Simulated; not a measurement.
A self-consistent single point of CdTe (R3m, 2 atoms in the cell) with the unnamed code.

Method: PBE (plane waves, PAW; the unnamed code).

```
CELL_PARAMETERS angstrom
      0.00000     3.24972     3.24972
      3.24972     0.00000     3.24972
      3.24972     3.24972     0.00000
ATOMIC_POSITIONS crystal
  Cd 0.00444 0.00444 0.00444
  Te 0.25000 0.25000 0.25000
```

Reference input (self-consistent single point, DFT, PBE, plane waves, default PAW files): basis.ecutwfc = 420 eV; kpoints.mp_grid.grid = 7 7 7; hamiltonian.xc = pbe; hamiltonian.pseudopotentials = {kind: paw} (the program's default PAW files); scf.occupations.method = fermi_dirac; scf.occupations.width = 0.05 eV. This run's input differs from it in these lines:

```diff
@@ -21,3 +21,3 @@
     method: fermi_dirac
-    width: 0.05 eV
+    width: 0.5 eV
 output:
```

Output, abridged:

```
SCF iter   1: F=—  HF=-15235.379111 eV  |F-HF|=—  |Δ(HF+E_count)|=         —  Δρ=2.34e-3  dr2=8.96e-3  ethr=1.77e-3  ⟨swp⟩=6.1  Hψ=5107  notcnv=0
all-band conjugate gradients solve this SCF's bands
preconditioner: auto → none
SCF iter   2: F=—  HF=-15235.377605 eV  |F-HF|=—  |Δ(HF+E_count)|=   1.51e-3  Δρ=1.55e-3  dr2=4.04e-3  ethr=2.49e-5  ⟨swp⟩=2.0  Hψ=1752  notcnv=0
SCF iter   3: F=—  HF=-15235.376949 eV  |F-HF|=—  |Δ(HF+E_count)|=   6.56e-4  Δρ=6.52e-4  dr2=2.63e-4  ethr=1.12e-5  ⟨swp⟩=2.0  Hψ=1532  notcnv=0
SCF iter   4: F=—  HF=-15235.376922 eV  |F-HF|=—  |Δ(HF+E_count)|=   2.70e-5  Δρ=2.00e-4  dr2=2.61e-5  ethr=7.30e-7  ⟨swp⟩=2.0  Hψ=1538  notcnv=0
SCF iter   5: F=—  HF=-15235.376941 eV  |F-HF|=—  |Δ(HF+E_count)|=   1.93e-5  Δρ=4.81e-5  dr2=2.52e-6  ethr=7.24e-8  ⟨swp⟩=2.0  Hψ=1662  notcnv=0
SCF iter   6: F=—  HF=-15235.376941 eV  |F-HF|=—  |Δ(HF+E_count)|=   5.38e-7  Δρ=1.39e-5  dr2=1.21e-7  ethr=7.00e-9  ⟨swp⟩=2.0  Hψ=1566  notcnv=0
SCF iter   7: F=-15235.376942 eV  HF=-15235.376942 eV  |F-HF|=6.86e-9  |Δ(HF+E_count)|=   1.19e-7  Δρ=5.06e-6  dr2=2.01e-8  ethr=2.78e-10  ⟨swp⟩=6.9  Hψ=4993  notcnv=0
SCF 1 converged in 7 iterations: F = -15235.376942 eV  dr2 = 2.01e-8
Free energy (F): -15235.376942 eV
Internal energy: -15235.089578 eV  (E = F + TS)
E sigma→0 (E₀):  -15235.233260 eV
Entropy (-TS):   -0.287364 eV (-143.682 meV/atom)
Fermi energy:    8.288170 eV
--- Forces (eV/Å), atoms counted from 1 ---
  atom   1  Cd    -0.14082248    -0.14082248    -0.14082248
  atom   2  Te     0.14085030     0.14085030     0.14085030
--- Stress (GPa, compression-positive) ---
        2.700272       0.483208       0.483208
        0.483208       2.700272       0.483208
        0.483208       0.483208       2.700272
  P = ⅓ Tr σ = 2.7003 GPa (27.003 kbar)
  The stress holds the Pulay correction. Without it, at fixed plane waves, as pw.x and ABINIT print it: P = 2.6638 GPa
```

The run converged in 7 iterations. Against the reference run the free energy goes down by 35.2 meV/atom, the pressure goes from 2.22 to 2.70 GPa and the largest force hardly changes (0.249 to 0.244 eV/Å).

The starting cell has typed, rounded lattice constants, without a prior relaxation at this level. Its lattice was rescaled by up to half a per cent. One atom was moved a little off its site on purpose. The unnamed code's pressure includes its estimate of the finite-basis (Pulay) stress. A gap is left out here, as mesh or smearing make it unsure.

Keys are those of the unnamed code.
